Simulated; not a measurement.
```yaml
crystal:
  lattice:
    - [6.32384, 0.00000, 0.00000]
    - [-3.16192, 5.47434, 0.00009]
    - [0.00000, 0.00016, 10.22304]
  atoms:
    - { symbol: Al, position: [0.16827, 0.33388, 0.00028] }
    - { symbol: Ga, position: [0.16707, 0.33318, 0.49868] }
    - { symbol: Ga, position: [0.16654, 0.83307, 0.99979] }
    - { symbol: Al, position: [0.16691, 0.83383, 0.49905] }
    - { symbol: Al, position: [0.66561, 0.33388, 0.00028] }
    - { symbol: Ga, position: [0.66612, 0.33318, 0.49868] }
    - { symbol: Ga, position: [0.66555, 0.83110, 0.00078] }
    - { symbol: Ga, position: [0.66667, 0.83335, 0.49847] }
    - { symbol: Al, position: [0.33350, 0.16699, 0.24775] }
    - { symbol: Al, position: [0.33302, 0.16604, 0.75009] }
    - { symbol: Al, position: [0.33234, 0.66595, 0.24913] }
    - { symbol: Al, position: [0.33247, 0.66696, 0.74884] }
    - { symbol: Al, position: [0.83397, 0.16793, 0.24615] }
    - { symbol: Ga, position: [0.83369, 0.16738, 0.75202] }
    - { symbol: Al, position: [0.83361, 0.66595, 0.24913] }
    - { symbol: Al, position: [0.83448, 0.66696, 0.74884] }
    - { symbol: N, position: [0.16801, 0.33414, 0.18815] }
    - { symbol: N, position: [0.17376, 0.33650, 0.69154] }
    - { symbol: N, position: [0.16655, 0.83310, 0.19257] }
    - { symbol: N, position: [0.16703, 0.83406, 0.68837] }
    - { symbol: N, position: [0.66612, 0.33414, 0.18815] }
    - { symbol: N, position: [0.66274, 0.33650, 0.69154] }
    - { symbol: N, position: [0.66602, 0.83203, 0.19402] }
    - { symbol: N, position: [0.66341, 0.82682, 0.69201] }
    - { symbol: N, position: [0.32962, 0.15923, 0.43470] }
    - { symbol: N, position: [0.33683, 0.17367, 0.93795] }
    - { symbol: N, position: [0.32913, 0.67026, 0.43586] }
    - { symbol: N, position: [0.32922, 0.65924, 0.93568] }
    - { symbol: N, position: [0.83368, 0.16737, 0.43287] }
    - { symbol: N, position: [0.83690, 0.17380, 0.94506] }
    - { symbol: N, position: [0.84113, 0.67026, 0.43586] }
    - { symbol: N, position: [0.83002, 0.65924, 0.93568] }
```

The mixing enthalpy is taken against the end members in the wurtzite type, relaxed in the same cell and mesh.

Levels used, each named beside its values: PBE (plane waves to 420 eV, PAW); HSE06 (plane waves to 420 eV, PAW). Geometries and values that name no level are of the first. Spin–orbit coupling is left out; PBE gaps are too small against experiment. Its k-point mesh 4×4×2, Fermi–Dirac width 0.01 eV. HSE06 ran on meshes of its own (3×3×2); its edges and gaps are taken over the mesh and over extra points off it, mostly where PBE has its edges.

### Question
Give the composition and order of this alloy cell, and its volume, bond lengths, mixing enthalpy and gap.

### Answer
A 32-atom cell of (Al,Ga)N started in the wurtzite structure, site fractions Al 0.625, Ga 0.375, short-range order -0.07 among the nearest mixed sites (0 is random, a negative value favours unlike neighbours), space group Cm at the end.
volume per atom: 11.06 Å³
Al–N bonds (within 1.22 times the sum of covalent radii): 1.912 Å on average, from 1.897 to 1.935 (40)
Ga–N bonds (within 1.22 times the sum of covalent radii): 1.961 Å on average, from 1.946 to 1.979 (24)
mixing enthalpy per site of the mixed sublattice: 13 meV
departure of the mean lattice parameter from Vegard's line: under 0.15 %, inside the noise of the relaxations
PBE gap over the mesh and listed points off it: 3.06 eV
HSE06 gap (3×3×2 mesh): 4.37 eV
gap bowing from this cell (PBE): 0.4 eV
